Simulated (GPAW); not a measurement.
## Predicting one run from its neighbours: the energy against the cutoff, AlN (R3m, 2 atoms in the cell)

```yaml
crystal:
  lattice:
    - [0.00000, 2.20095, 2.20095]
    - [2.20095, 0.00000, 2.20095]
    - [2.20095, 2.20095, 0.00000]
  atoms:
    - { symbol: Al, position: [0.00656, 0.00656, 0.00656] }
    - { symbol: N, position: [0.25000, 0.25000, 0.25000] }
```

Level of theory: PBEsol, GPAW PAW datasets PBEsol (made by gpaw-setup) (plane waves; GPAW).

Base settings: mode = pw; ecut = 900 eV; xc = PBEsol; kpts = 4 4 4; mesh shift (steps) = 0 0 0; occupations.name = fermi-dirac; occupations.width = 0.05 eV; nbands = -6; convergence.forces = 0.001 eV/Å; convergence.bands = -4.

The last step of the ladder, which sets the zero, is ecut = 2160 eV.

The starting cell has typed, rounded lattice constants, without a prior relaxation at this level. Its lattice was rescaled by up to half a per cent. One atom was moved a little off its site on purpose.

An empirical form for the window shown: the miss falls exponentially with the largest wave vector, which goes as √cutoff: ln(ΔF) = a + b·√cutoff.

| ecut | √cutoff (√eV) | F less the last step's (meV/atom) | ln of it |
|---|---|---|---|
| 360 eV | 18.974 | 1482.62 | 7.302 |
| 405 eV | 20.125 | ? | ? |
| 450 eV | 21.213 | 552.87 | 6.315 |
| 495 eV | 22.249 | 321.04 | 5.772 |
| 540 eV | 23.238 | 193.74 | 5.267 |

Problem. Fit the line to the 4 rows given and predict the withheld one.

Solution. Means: x̄ = 21.418, ȳ = 6.1640. Σ(x − x̄)(y − ȳ) = -4.771 and Σ(x − x̄)² = 10.02, so b = -0.4762 and a = ȳ − b·x̄ = 16.363; ΔF halves for each 1.46 in √cutoff. The largest residual of the fitted rows is 0.054. At x = 20.125 the line gives 6.779, that is 879 meV/atom. The run gave 944.84 meV/atom, a miss of 65.84 meV/atom (7 %). The table is a window of a longer ladder. The rows were chosen because the form fits them, the withheld one included, so this shows the method and is no test of the form.

Left out of this page: 10 runs of the series outside the window shown, repeating another row's setting, or not comparable.
